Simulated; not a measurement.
**Response to strain in TlBr**

Take TlBr in the CsCl type structure (space group Pm-3m, No. 221; a = 3.840 Å) as the base. Axes: x, y, z lie along the cube axes.

Strains are applied to the cell and any free atomic positions relax.

Computed with Kohn–Sham DFT with the LDA functional, run with PAW and 420 eV plane waves, no spin-orbit coupling.

| change | hole mass | shortest interatomic distance | electron mass |
|---|---|---|---|
| base | 0.16 mₑ along k, 0.39 mₑ across (at X) | 3.325 Å | 0.12 mₑ along k, 0.19 mₑ across (at X) |
| tensor shear ε_xy = +0.57 % | 0.15 mₑ along k, 0.39 mₑ across (at X) | 3.313 Å | 0.12 mₑ along k, 0.19 mₑ across (at X) |
| tensor shear ε_xy = +1.71 % | 0.15 mₑ near x, 0.42 mₑ near y, 0.39 mₑ along z (at X) | 3.287 Å | 0.11 mₑ along k, 0.19 mₑ across (at X) |
| tensor shear ε_xy = +0.29 % | 0.16 mₑ along k, 0.39 mₑ across (at X) | ___ | 0.12 mₑ along k, 0.19 mₑ across (at X) |
| tensor shear ε_xy = +0.86 % | 0.15 mₑ along k, 0.39 mₑ across (at X) | 3.306 Å | 0.12 mₑ along k, 0.19 mₑ across (at X) |
| tensor shear ε_xy = +1.43 % | 0.15 mₑ near x, 0.41 mₑ near y, 0.39 mₑ along z (at X) | 3.294 Å | 0.11 mₑ along k, 0.19 mₑ across (at X) |
| tensor shear ε_xy = +1.14 % | 0.15 mₑ along k, 0.40 mₑ across (at X) | 3.300 Å | 0.12 mₑ along k, 0.19 mₑ across (at X) |
| tensor shear ε_xy = +2.00 % | – | 3.281 Å | 0.11 mₑ along k, 0.19 mₑ across (at X) |

**Question.** Some entries are withheld; estimate them.

**Answer.** 
- tensor shear ε_xy = +0.29 %, shortest interatomic distance: 3.319 Å

Spin-orbit coupling, missing from the scalar runs, can matter with Tl. The levels and masses belong to the bands next to the band gap. Masses are band curvatures over ±0.01 Å⁻¹ around the edge. Along k means along the line from Γ to the band edge. The masses are principal values; under shear their axes tilt within the xy plane, so the directions in the sheared rows are approximate. No phonon test of stability was made.
